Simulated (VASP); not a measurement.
## KF: band gap against strain

KF (rock salt, Fm-3m, 18.732 Å³/atom and stress up to 0.06 GPa in the relaxed cell, cube axes along x, y and z) under an equal strain ε along x and y, with z held. PBEsol in VASP (plane waves, PAW), 600 eV, 10×10×10 Γ-centred mesh, Gaussian smearing 0.05 eV; ions are relaxed, or left where forces stay under 0.02 eV/Å, within the symmetry of each cell. Gaps are the smallest on the run's k-mesh, which can miss an edge that lies off it, without spin-orbit coupling; in all rows the valence edge lies at Γ and the conduction edge at Γ.

Here s stands for strain and Eg for gap.

| strain (%) | gap (eV) |
|---|---|
| 0.00 | 6.122 |
| 0.50 | 6.067 |
| 1.00 | 6.012 |
| 1.50 | 5.959 |
| 3.00 | ? |

The 4 complete rows are fitted with a straight line, Eg against s. Means: s 0.75000, Eg 6.0400. About the means, the sum of products is -0.13600 and the sum of squares of s is 1.2500; the slope is their ratio. Least squares gives Eg = 6.1216 - 0.10880·s. Residuals (row less fit): 0.0004, -0.0002, -0.0008, 0.0006; standard error 0.0008 (degrees of freedom: 2). Over these rows the gap moves by -10.88 ± 0.07 eV per unit strain.

Problem. Estimate the missing Eg (s = 3.00); what did the run itself give?

Solution. Eg = 6.1216 - 0.10880 × 3.0 = 5.7952 eV. The calculation gives 5.804 eV, 0.0088 eV above the prediction (2.8 % of the range of Eg in the table with this row filled in). The row lies outside the fitted rows, so this is an extrapolation. From the scatter of the fitted rows alone, a prediction at this place has a standard error of 0.0018 eV, so the miss is 4.9 times that.

A polynomial of degree 2 through the 6 other runs of the series gives 5.805 there, so most of the miss is curvature that the fit leaves out. Rows are the converged runs of the series near zero and its far end, less any whose ions stayed unrelaxed beside relaxed ones; series whose fitted rows scatter by over a few per cent of the range, as at a crossing or softening among them, aren't shown in this form. Most that stay on the fit to the last digits aren't either.
